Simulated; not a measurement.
## A self-consistent single point of ZrSiS (P4/nmm, 6 atoms in the cell) with the unnamed code

Level of theory: PBEsol, PAW files made with PBE (plane waves; the unnamed code).

Input as run:

Unnamed-code input:
```yaml
crystal:
  lattice:
    - [3.554250, 0.000000, 0.000000]
    - [0.000000, 3.554250, 0.000000]
    - [0.000000, 0.000000, 8.117590]
  atoms:
    - { symbol: Zr, position: [0.000000, 0.500000, 0.730830] }
    - { symbol: Zr, position: [0.500000, 0.000000, 0.269170] }
    - { symbol: Si, position: [0.000000, 0.000000, 0.000000] }
    - { symbol: Si, position: [0.500000, 0.500000, 0.000000] }
    - { symbol: S, position: [0.500000, 0.000000, 0.622540] }
    - { symbol: S, position: [0.000000, 0.500000, 0.377460] }
basis:
  ecutwfc: 420.0 eV
kpoints:
  mp_grid: { grid: [6, 6, 3] }
hamiltonian:
  xc: pbesol
  pseudopotentials: { paw: { folder: ./paw }, kind: paw }
scf:
  occupations: { method: fermi_dirac, width: 0.1 eV }
output:
  forces: true
  eigenvalues: true
  stress: true
```

Output, abridged:

```
WARN dft: RAYON_NUM_THREADS=1 ignored (pool sized by the plan → 1); use --threads N
Pseudopotentials: kind: paw
Pseudopotential: Zr, paw, valence charge 12
Pseudopotential: Si, paw, valence charge 4
Pseudopotential: S, paw, valence charge 6
Crystal: 6 atoms, lattice volume = 102.547 Å³
Basis set: ecut = 420 eV, 1975 PW (Γ), exchange–correlation on 48×48×120 points (8 copies of the dense FFT grid, shifted against one another)
Bands: 28, of which v1, the nominal top of the filled ones, is band 22 counted from 1 (21 counted from 0)
Symmetry: 16 space group operations
Space group: P4/nmm (ITA 129), of the structure as read, at distance tolerance 4.7e-5 Å
k-points: 20 of 108
PAW frozen core: Zr, regenerated for the run's functional, and the local potential with it
PAW frozen core: Si, regenerated for the run's functional, and the local potential with it
PAW frozen core: S, regenerated for the run's functional, and the local potential with it
Initial density: superposition of atomic densities (chi_scale 0.1, normalization cell, long waves kept (reshape's long-wave potential 0.40 eV rms))
Initial wavefunctions: pseudopotential atomic-orbital guess
Eigensolver: davidson
Functional: x = pbesol(κ = 0.804, μ = 0.12345679012345678), c = pbesol(β = 0.046)
SCF iter   1: F=—  HF=-11281.927018 eV  |F-HF|=—  |Δ(HF+E_count)|=         —  Δρ=6.09e-2  dr2=2.72e1  ethr=3.10e-3  ⟨swp⟩=7.3  Hψ=2968  notcnv=0
all-band conjugate gradients solve this SCF's bands
preconditioner: auto → Kerker (q_TF=auto, 2.369 Å⁻¹)
SCF iter   2: F=—  HF=-11279.533407 eV  |F-HF|=—  |Δ(HF+E_count)|=    2.39e0  Δρ=2.96e-2  dr2=8.66e0  ethr=3.10e-3  ⟨swp⟩=3.4  Hψ=1175  notcnv=0
SCF iter   3: F=—  HF=-11278.372902 eV  |F-HF|=—  |Δ(HF+E_count)|=    1.16e0  Δρ=1.25e-2  dr2=1.35e0  ethr=3.10e-3  ⟨swp⟩=3.1  Hψ=1078  notcnv=0
SCF iter   4: F=—  HF=-11278.137728 eV  |F-HF|=—  |Δ(HF+E_count)|=   2.35e-1  Δρ=4.96e-3  dr2=8.88e-2  ethr=3.07e-3  ⟨swp⟩=3.0  Hψ=908  notcnv=0
SCF iter   5: F=—  HF=-11278.125873 eV  |F-HF|=—  |Δ(HF+E_count)|=   1.19e-2  Δρ=1.62e-3  dr2=4.72e-3  ethr=2.02e-4  ⟨swp⟩=2.1  Hψ=891  notcnv=0
SCF iter   6: F=—  HF=-11278.125393 eV  |F-HF|=—  |Δ(HF+E_count)|=   4.80e-4  Δρ=2.68e-4  dr2=2.25e-4  ethr=1.07e-5  ⟨swp⟩=2.3  Hψ=820  notcnv=0
SCF iter   7: F=—  HF=-11278.125373 eV  |F-HF|=—  |Δ(HF+E_count)|=   1.95e-5  Δρ=7.34e-5  dr2=8.79e-6  ethr=5.12e-7  ⟨swp⟩=2.2  Hψ=805  notcnv=0
SCF iter   8: F=—  HF=-11278.125436 eV  |F-HF|=—  |Δ(HF+E_count)|=   6.28e-5  Δρ=1.95e-5  dr2=1.09e-6  ethr=2.00e-8  ⟨swp⟩=2.1  Hψ=879  notcnv=0
SCF iter   9: F=-11278.125436 eV  HF=-11278.125436 eV  |F-HF|=9.40e-9  |Δ(HF+E_count)|=   9.87e-8  Δρ=4.28e-6  dr2=2.37e-8  ethr=2.27e-10  ⟨swp⟩=6.9  Hψ=3315  notcnv=0
SCF 1 converged in 9 iterations: F = -11278.125436 eV  dr2 = 2.37e-8
SCF converged after 9 iterations
Free energy (F): -11278.125436 eV
Harris-Foulkes:  -11278.125436 eV  (|F-HF|=9.40e-9)
Internal energy: -11278.096125 eV  (E = F + TS)
E sigma→0 (E₀):  -11278.110781 eV
Entropy (-TS):   -0.029311 eV (-4.885 meV/atom)
Fermi energy:    12.437576 eV
--- Per-component energies (eV) ---
  E_band       = -138.509982
  E_kinetic    = 930.371750
  E_local      = -1573.802100  (includes V_loc(G=0)·N_el)
  E_nonlocal   = 264.735402
  E_hartree    = 542.710470
  E_xc         = -600.388733
  E_vxc        = -632.514081  (∫ρ·V_xc dr)
  E_paw        = -7999.130601  (= ΣΔE_a)
  E_vpaw       = -212.722567  (= ΣTr[D̂ρ^β])
  E_aug_tail   = 0.000023  (compensation charges beyond the density's cutoff)
  E_ewald      = -2843.110798
  E_core_change = 0.518462  (= ΣΔE_core)
  E_smearing   = -0.029311  (= −TS)
  E_closure    = 0.000000  (closes the sum)
  Σ components = -11278.125436   (vs F -11278.125436, Δ=0.00e0)
--- Forces (eV/Å), atoms counted from 1 ---
  atom   1  Zr    -0.00000000     0.00000000    -0.06120425
  atom   2  Zr     0.00000000     0.00000000     0.06120425
  atom   3  Si     0.00000000     0.00000000     0.00000000
  atom   4  Si    -0.00000000     0.00000000     0.00000000
  atom   5  S      0.00000000     0.00000000    -0.01536222
  atom   6  S     -0.00000000     0.00000000     0.01536222
  max |Σ_I F_I| component: 6.94e-18 eV/Å
--- Stress (GPa, compression-positive) ---
       -3.935471      -0.000000       0.000000
       -0.000000      -3.935471       0.000000
        0.000000       0.000000      -3.756808
  P = ⅓ Tr σ = -3.8759 GPa (-38.759 kbar)
  The stress holds the Pulay correction. Without it, at fixed plane waves, as pw.x and ABINIT print it: P = -3.8896 GPa
--- Band table (eV; the first three rows and the last of 20) ---
  k-point 0: bands = ["-36.9027", "-36.9013", "-15.0537", "-14.9989", "-14.9089", "-14.9089", "-14.9035", "-14.9035", "-2.3367", "-0.9387", "0.8630", "6.6812", "7.3429", "8.6114", "8.6114", "9.2823", "9.9654", "9.9654", "10.2238", "10.3284", [...]
  k-point 1: bands = ["-36.9026", "-36.9015", "-15.0435", "-15.0093", "-14.9082", "-14.9082", "-14.9042", "-14.9042", "-2.2845", "-1.0369", "0.9073", "6.2108", "8.4399", "8.6414", "8.6414", "9.3769", "9.8533", "9.8533", "10.0394", "10.2230", [...]
  k-point 2: bands = ["-36.8990", "-36.8977", "-15.0429", "-14.9942", "-14.9730", "-14.9673", "-14.9018", "-14.8972", "-2.0995", "-0.8117", "1.1246", "6.6948", "6.9263", "7.5305", "8.5583", "8.7310", "8.9807", "9.7828", "10.0963", "10.7589", [...]
  k-point 19: bands = ["-36.8732", "-36.8732", "-15.1075", "-15.1075", "-15.1006", "-15.1006", "-14.9641", "-14.9641", "-0.9047", "-0.9047", "5.2686", "5.2686", "6.3281", "6.3281", "6.3423", "6.3423", "8.6386", "8.6386", "8.6684", "8.6684", [...]
```

The run converged in 9 iterations.

The starting cell comes from a database of computed structures (which also holds hypothetical and non-ambient phases and stackings), without a prior relaxation at this level. With a pressure of about -4 GPa the cell is away from its equilibrium volume at this level. The unnamed code's pressure includes its estimate of the finite-basis (Pulay) stress.
